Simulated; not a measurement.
Base system: MoP (space group P-6m2, No. 187).

```yaml
crystal:
  lattice:
    - [3.23497, 0.00000, 0.00000]
    - [-1.61748, 2.80157, 0.00000]
    - [0.00000, 0.00000, 3.18157]
  atoms:
    - { symbol: Mo, position: [0.00000, 0.00000, 0.00000] }
    - { symbol: P, position: [0.66667, 0.33333, 0.50000] }
```

Level of theory: r2SCAN/PAW, spin-orbit coupling left out.

Before the change:

```
Quantity    Value
--------  -------
Pressure  0.0 GPa
```

Modification: the cell is scaled by 1.0135 in all directions, atoms relaxed at fixed cell.

Q: How does this affect the energy relative to the base?

A: The energy grows by 16 meV/atom.

Q: How does this affect the pressure?

A: The pressure (mean of the normal stresses, compression positive) goes from zero to -8.6 GPa.

The cells carry an imposed strain or load. Stability against distortions was not tested. The final runs are not spin-polarised. An odd electron count without spin: MoP.
